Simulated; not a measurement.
Base system: TiSi₂ (space group Fddd, No. 70; a = 4.760 Å, b = 8.180 Å, c = 8.500 Å).

Perturbation: full substitution Si → Be; the structure is relaxed again.

Levels (PAW): PBEsol (420 eV, without spin-orbit coupling); r2SCAN (500 eV, without spin-orbit coupling).

The geometry is relaxed with PBEsol.

```
Quantity          Result
---------------  -------
PBEsol pressure  0.0 GPa
```

Problem. Predict the pressure from r2SCAN.

Solution. The pressure goes from zero to 2.4 GPa.

Single points use the geometry relaxed with PBEsol. Their cutoffs differ, which shifts pressures a little. Stability against distortions was not tested. As relaxed here, TiBe2 is a hypothetical phase, not in the database extracts checked. The final runs are not spin-polarised. TiBe2 has a high density of states at the Fermi level and may be magnetic at this level.
